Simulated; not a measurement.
This concerns the energy of one form of ZnS over another. The value is E(A) − E(B), in meV per atom.

A: ZnS (wurtzite, P6₃mc), 4 atoms in the cell, strained: lattice held at the given values, k-point mesh 9×9×5 on the run's own vectors.
```
CELL_PARAMETERS angstrom
      3.80945     0.00000     0.00000
     -1.90472     3.29908     0.00000
      0.00000     0.00000     6.22080
ATOMIC_POSITIONS crystal
  S  0.00000 0.00000 0.00000
  Zn 0.33333 0.66667 0.12500
  S  0.33333 0.66667 0.50000
  Zn 0.00000 0.00000 0.62500
```

B: ZnS (zinc blende, F-43m), 6 atoms in the cell, strained: lattice held at the given values, k-point mesh 9×9×3 on the run's own vectors.
```
CELL_PARAMETERS angstrom
      3.80945     0.00000     0.00000
     -1.90472     3.29908     0.00000
      0.00000     0.00000     9.33120
ATOMIC_POSITIONS crystal
  S  0.00000 0.00000 0.00000
  Zn 0.33333 0.66667 0.08333
  S  0.33333 0.66667 0.33333
  Zn 0.66667 0.33333 0.41667
  S  0.66667 0.33333 0.66667
  Zn 0.00000 0.00000 0.75000
```

All numbers come from an electronic-structure code, plane waves with PAW, its PAW set soft_1, cutoff 420 eV, 500 eV for r2SCAN. The structures are at rest with PBE, within the held lattices; other levels are single points on them. HSE06 runs on coarser k-point meshes, mended by the PBE difference between the two meshes. Neutral cells; Fermi-Dirac smearing of at most 0.05 eV in the solids, energies taken to zero width. The lattices are those relaxed with PBE or held as stated, so at other levels the solids can be strained, which adds to the spread. A dispersion term (D3(BJ), or D4 for r2SCAN) was computed beside these levels and is taken off wherever the name lacks it. No zero-point or thermal terms. Cells are local rest points, mostly with their start's symmetry.

Problem. Predict the value from PBE.

Solution. 3 meV/atom for A less B, so ZnS (zinc blende, F-43m) (B) lies lower.

Problem. List the value at the remaining levels and say how far they part.

Solution. 
| Level | value (meV/atom) | less PBE |
|---|---|---|
| r2SCAN | 3 | 0 |
| HSE06 | 2 | -1 |

The levels shown span only 1 meV/atom, too little to tell them apart.
